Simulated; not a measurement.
Here is the system:

End structure of a slab of composition MoS2 (12 atoms a cell, 21.2 Å from the lowest to the highest atom), a constructed model, named by its composition alone, at the in-plane lattice given:

```
CELL_PARAMETERS angstrom
      3.16300     0.00000     0.00000
     -1.58150     2.73924     0.00000
      0.00000     0.00000    63.00000
ATOMIC_POSITIONS crystal
  S  0.00000 0.00000 0.12861
  Mo 0.66667 0.33333 0.15343
  S  0.00000 0.00000 0.17821
  S  0.66667 0.33333 0.22425
  Mo 0.33333 0.66667 0.24901
  S  0.66667 0.33333 0.27380
  S  0.33333 0.66667 0.31944
  Mo 0.00000 0.00000 0.34419
  S  0.33333 0.66667 0.36898
  S  0.00000 0.00000 0.41503
  Mo 0.66667 0.33333 0.43980
  S  0.00000 0.00000 0.46463
```

Set-up: 12 atoms; mesh 9x9x1; 0.025 eV smearing; dipole correction on; all atoms relaxed; held to the start's symmetry, so lower structures may exist; no spin, no spin-orbit, no U.

Q: What is the computed highest filled level below the top vacuum level (PBE with D3(BJ) dispersion)?

A: 5.30 eV

Q: What is the computed gap of the slab on its k-mesh (PBE with D3(BJ) dispersion)?

A: 0.86 eV
